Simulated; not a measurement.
## ZnO under a change: uniaxial strain ε_xx = +1.20 %

Take ZnO in the wurtzite structure (space group P6_3mc, No. 186; a = 3.2795 Å, c = 5.2937 Å) as the base. Axes: x lies along a and z along c of the hexagonal cell.

Modification: the cell is stretched by 1.20 % along x with no lateral relaxation; the atoms relax in the strained cell.

The values are results of an electronic-structure code, PBE, PAW, cutoff 420 eV, no spin-orbit coupling, not measurements. Settings: 12×12×6 k-points, 0.05 eV Fermi–Dirac smearing.

```json
[
 {"quantity": "volume per atom", "base": "12.33 Å³", "changed": "12.47 Å³", "shift": "+0.148 Å³"},
 {"quantity": "space group", "base": "P6_3mc (No. 186)", "changed": "Cmc2_1 (No. 36)", "shift": "–"},
 {"quantity": "energy relative to the base (free energy F)", "base": "0 meV/atom", "changed": "+1.0 meV/atom", "shift": "+1.0 meV/atom"},
 {"quantity": "pressure (mean of the normal stresses, compression positive)", "base": "0.0 kbar", "changed": "-15.1 kbar", "shift": "-15.1 kbar"},
 {"quantity": "band gap", "base": "0.74 eV", "changed": "0.72 eV", "shift": "-0.02 eV"},
 {"quantity": "gap character", "base": "direct at Γ", "changed": "direct at Γ", "shift": "–"},
 {"quantity": "electron mass", "base": "0.14 mₑ (at Γ)", "changed": "0.13 mₑ (at Γ)", "shift": "–"},
 {"quantity": "valence-band top at Γ (three highest levels, from the VBM)", "base": "0.00, 0.00, -0.08 eV", "changed": "0.00, -0.03, -0.08 eV", "shift": "–"},
 {"quantity": "stress (xx, yy, zz, yz, xz, xy; compression positive)", "base": "–", "changed": "(-2.23, -1.24, -1.07, 0.00, 0.00, 0.00) GPa", "shift": "–"}
]
```

Final structure:

```
ZnO
1.0
    3.31883     0.00000     0.00000
   -1.65941     2.84011     0.00000
    0.00000     0.00000     5.29371
Zn O
2 2
Direct
  0.33259   0.66518   0.00075
  0.66741   0.33482   0.50075
  0.33214   0.66427   0.38125
  0.66786   0.33573   0.88125
```

Masses are band curvatures over ±0.01 Å⁻¹ around the edge. No phonon test of stability was made. Labels are those of the standard path for the cell's own space group.
